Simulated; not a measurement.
Candidate structures of TiZnO3, relaxed level by level: TiZnO3 (P-1, No. 2, 10 atoms in the cell; start mp-635713); TiZnO3 (R-3, No. 148, 10 atoms in the cell; start mp-14142); TiZnO3 (R3c, No. 161, 10 atoms in the cell; start mp-1078470). Levels: PBEsol (plane waves, PAW).

Task: Rank the structures in energy at 0 K, level by level.

Result: Lowest: PBEsol, TiZnO3 (R-3, No. 148, 10 atoms in the cell; start mp-14142). Energies above the lowest of these candidates, meV/atom:

```csv
structure,PBEsol
"TiZnO3 (R-3, No. 148, 10 atoms in the cell; start mp-14142)",0
"TiZnO3 (R3c, No. 161, 10 atoms in the cell; start mp-1078470)",27
"TiZnO3 (P-1, No. 2, 10 atoms in the cell; start mp-635713)",110
```

Static-lattice energies, all on 8 × 8 × 8 k meshes; other structures than these can lie lower.

Note: the relaxation could not lower the start's symmetry, so the cell can be a saddle point above a distorted one.

A start named mp-… is a Materials Project structure, which need not be a measured phase.
